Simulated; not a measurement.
zinc blende AlP, (001) cell, strained to Si +2.0% (held in plane at the lattice of Si strained by +2 %): strain +1.32 and +1.32 % in plane, -1.33 % along the normal after relaxing.

```xyz
4
Lattice="3.9464 0.0000 0.0000 0.0000 3.9464 0.0000 0.0000 0.0000 5.4348" Properties=species:S:1:pos:R:3 pbc="T T T"
Al     0.0000     0.0000     0.0000
P      1.9732     0.0000     1.3587
Al     1.9732     1.9732     2.7174
P      0.0000     1.9732     4.0761
```

Values marked by level come from PBE (plane waves to 420 eV, PAW); PBE with spin-orbit coupling (plane waves to 420 eV, PAW); HSE06 (plane waves to 420 eV, PAW); HSE06 with spin-orbit coupling (plane waves to 420 eV, PAW). Geometries and values that name no level are of the first. Values not marked SOC have no spin–orbit coupling; PBE gaps are too small against experiment. Its k-point mesh 8×8×6, Fermi–Dirac width 0.01 eV. HSE06 ran on meshes of its own (5×5×4, 4×4×3); its edges and gaps are taken over the mesh and over extra points off it, mostly where PBE has its edges.

All levels ran on one geometry.

```
level       mesh    gap (eV)  valence edge over the mean potential (eV)  conduction edge (eV)
---------  -----  ----------  -----------------------------------------  --------------------
PBE        8×8×6        1.49                                       2.65                  4.14
HSE06      5×5×4  (withheld)                                 (withheld)            (withheld)
PBE+SOC    8×8×6        1.49                                       2.66                  4.14
HSE06+SOC  4×4×3  (withheld)                                 (withheld)            (withheld)
```

Question: What belongs in the gaps?

Answer: 
- HSE06, gap (eV): 2.17
- HSE06, valence edge over the mean potential (eV): 2.18
- HSE06, conduction edge (eV): 4.35
- HSE06+SOC, gap (eV): 2.16
- HSE06+SOC, valence edge over the mean potential (eV): 2.19
- HSE06+SOC, conduction edge (eV): 4.36
